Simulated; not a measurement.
Consider KNbO3 (space group P4mm, No. 99; a = 3.975 Å, c = 4.110 Å).

Method: Kohn–Sham DFT with the r2SCAN functional, run with PAW and 500 eV plane waves, scalar-relativistic without spin-orbit coupling, earlier PAW set.

Before the change:

```
Item          Value
-------  ----------
Density  4.60 g/cm³
```

Perturbation: a negative pressure, −2 GPa.

Q: How does this affect the mean gap deformation potential ΔEg/Δln V?

A: The mean gap deformation potential ΔEg/Δln V comes out as -0.5 eV.

Q: How does this affect the density?

A: The density falls by 0.09 g/cm³, from 4.60 g/cm³ to 4.51 g/cm³.

Load acts through the strain it causes; cell and atoms are relaxed under it. Stability against distortions was not tested. This is not the structure that KNbO3 has at room temperature and ambient pressure.
